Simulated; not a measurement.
## SnSb, pressure series

Consider SnSb in the rock salt structure (space group Fm-3m, No. 225; a = 6.087 Å).

Cell and atoms are relaxed at each pressure.

The values are results of PBEsol, no spin-orbit coupling, not measurements.

Two rows of this table had their results exchanged by mistake.

```csv
pressure,volume per atom (Å³),shortest distance (Å),band gap
pressure −2 GPa,29.25,3.081,zero
pressure −1 GPa,28.69,3.061,zero
pressure 0.3 GPa,28.05,3.038,zero
pressure 0.7 GPa,27.87,3.032,zero
pressure 1.5 GPa,25.53,2.945,zero
pressure 3 GPa,26.94,2.998,zero
pressure 5 GPa,26.26,2.972,zero
pressure 7.5 GPa,27.53,3.020,zero
pressure 10 GPa,24.89,2.920,zero
```

Question: Which two?

Answer: The rows for pressure 1.5 GPa and pressure 7.5 GPa: the volume has to fall steadily with pressure, so 27.53 Å³ belongs to pressure 1.5 GPa and 25.53 Å³ to pressure 7.5 GPa.

Load acts through the strain it causes; cell and atoms are relaxed under it. Whether these cells are dynamically stable was not tested. No other phases were tried under pressure. The final runs are not spin-polarised. An odd electron count without spin: SnSb.
